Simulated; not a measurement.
Unnamed-code run on RbAlF4 (P4/mbm, 12 atoms in the cell): self-consistent single point.

Level of theory: PBEsol, default PAW files made with PBE (plane waves; the unnamed code).

```xyz
12
Lattice="5.0865 0.0000 0.0000 0.0000 5.0865 0.0000 0.0000 0.0000 6.2824" Properties=species:S:1:pos:R:3 pbc="T T T"
Rb     2.5433     0.0000     3.1412
Rb     0.0000     2.5433     3.1412
Al     2.5433     2.5433     0.0000
Al     0.0000     0.0000     0.0000
F      2.5433     2.5433     1.7636
F      2.5433     2.5433     4.5188
F      0.0000     0.0000     4.5188
F      0.0000     0.0000     1.7636
F      1.0286     3.5719     0.0000
F      4.0579     1.5147     0.0000
F      1.5147     1.0286     0.0000
F      3.5719     4.0579     0.0000
```

Reference input (self-consistent single point, DFT, HSE06, plane waves, default PAW files made with PBE): basis.ecutwfc = 30.9 Ry; kpoints.mp_grid.grid = 4 4 3; kpoints.mp_grid.shift = 0.5 0.5 0.5; hamiltonian.xc = hse06; hamiltonian.pseudopotentials = {kind: paw} (the program's default PAW files); scf.occupations.method = fixed. This run's input differs from it in these lines:

Unnamed-code input:
```diff
@@ -23,3 +23,3 @@
 hamiltonian:
-  xc: hse06
+  xc: pbesol
   pseudopotentials: { kind: paw }
```

Output, abridged:

```
SCF iter   1: F=—  HF=-13904.662667 eV  |F-HF|=—  |Δ(HF+E_count)|=         —  Δρ=1.31e-2  dr2=1.67e-1  ethr=1.77e-3  ⟨swp⟩=5.0  Hψ=1177  notcnv=0  defer=57
all-band conjugate gradients solve this SCF's bands
preconditioner: auto → Resta (q_TF=auto, 2.424 Å⁻¹)
SCF iter   2: F=—  HF=-13904.609049 eV  |F-HF|=—  |Δ(HF+E_count)|=   5.36e-2  Δρ=1.72e-3  dr2=1.68e-3  ethr=2.09e-4  ⟨swp⟩=2.0  Hψ=561  notcnv=0  defer=59
   [... lines left out ...]
SCF iter   4: F=—  HF=-13904.609697 eV  |F-HF|=—  |Δ(HF+E_count)|=   3.18e-4  Δρ=4.37e-4  dr2=1.78e-4  ethr=7.28e-7  ⟨swp⟩=2.5  Hψ=473  notcnv=0  defer=60
SCF iter   5: F=—  HF=-13904.609677 eV  |F-HF|=—  |Δ(HF+E_count)|=   1.97e-5  Δρ=6.08e-5  dr2=4.59e-6  ethr=2.22e-7  ⟨swp⟩=2.2  Hψ=427  notcnv=0  defer=50
SCF iter   6: F=—  HF=-13904.609028 eV  |F-HF|=—  |Δ(HF+E_count)|=   6.49e-4  Δρ=1.74e-5  dr2=2.94e-7  ethr=5.74e-9  ⟨swp⟩=2.0  Hψ=514  notcnv=0  defer=38
SCF iter   7: F=-13904.609028 eV  HF=-13904.609028 eV  |F-HF|=4.61e-9  |Δ(HF+E_count)|=   1.55e-7  Δρ=2.28e-6  dr2=9.40e-9  ethr=1.25e-10  ⟨swp⟩=13.8  Hψ=1800  notcnv=0
SCF 1 converged in 7 iterations: F = -13904.609028 eV  dr2 = 9.40e-9
Free energy (F): -13904.609028 eV
Internal energy: -13904.609028 eV  (E = F + TS)
E sigma→0 (E₀):  -13904.609028 eV
Fermi energy:    2.141003 eV
--- Forces (eV/Å), atoms counted from 1 ---
  atom   1  Rb    -0.00000000    -0.00000000     0.00000000
  atom   2  Rb    -0.00000000    -0.00000000     0.00000000
  atom   3  Al     0.00000000     0.00000000    -0.00000000
  atom   4  Al    -0.00000000     0.00000000    -0.00000000
  atom   5  F     -0.00000000     0.00000000     0.15326007
  atom   6  F      0.00000000     0.00000000    -0.15326007
  atom   7  F      0.00000000     0.00000000    -0.15326007
  atom   8  F     -0.00000000     0.00000000     0.15326007
  atom   9  F     -0.02306846    -0.02306846    -0.00000000
   [... lines left out ...]
  atom  12  F     -0.02306846     0.02306846     0.00000000
--- Stress (GPa, compression-positive) ---
        1.471428       0.000000       0.000000
        0.000000       1.471428       0.000000
        0.000000       0.000000       1.311475
  P = ⅓ Tr σ = 1.4181 GPa (14.181 kbar)
  The stress holds the Pulay correction. Without it, at fixed plane waves, as pw.x and ABINIT print it: P = 0.7968 GPa
```

The run converged in 7 iterations. Against the reference run the pressure goes from 1.62 to 1.42 GPa, the largest force goes from 0.107 to 0.153 eV/Å in size, with its direction reversed (on atom 5, along z, from -0.107 to 0.153 eV/Å), and the gap on the mesh goes from 10.170 to 7.763 eV.

The starting cell comes from a database of computed structures (which also holds hypothetical and non-ambient phases and stackings), without a prior relaxation at this level. Its lattice was rescaled by a random factor within 2.5 % of one. The unnamed code's pressure includes its estimate of the finite-basis (Pulay) stress. Without the estimate this run gives 0.80 GPa and the reference run 1.35 GPa, so the size of the pressure change between the functionals depends on the estimate at this cutoff. The shifted mesh does not hold Γ, so a gap read on it misses any band edge there.
